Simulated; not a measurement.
**SnCl (P6₃mc, No. 186; start mp-978928): properties by level of theory**

```
level (code)           lattice parameter a (Å)  lattice parameter c (Å)
---------------------  -----------------------  -----------------------
PBE                             3.503                   10.202
PBEsol                          3.393                    9.904
PBE-D3(BJ)                      3.420                   10.008
r²SCAN                          3.448                   10.406
r²SCAN+rVV10                    3.409                   10.227
```

Caveats: the relaxation could not lower the start's symmetry, so the cell can be a saddle point above a distorted one (PBE, PBEsol, PBE-D3(BJ), r²SCAN, r²SCAN+rVV10). With PBE-D3(BJ), an interatomic distance lies near a switch of the dispersion term, which can move the cell. The program's density-functional and Hartree–Fock values are scalar-relativistic unless marked +SOC, with PAW data made under PBE.

Static lattice: no zero-point or thermal effects.

A start named mp-… is a Materials Project structure, which can be a computed phase never made.

The program is a first-principles code.
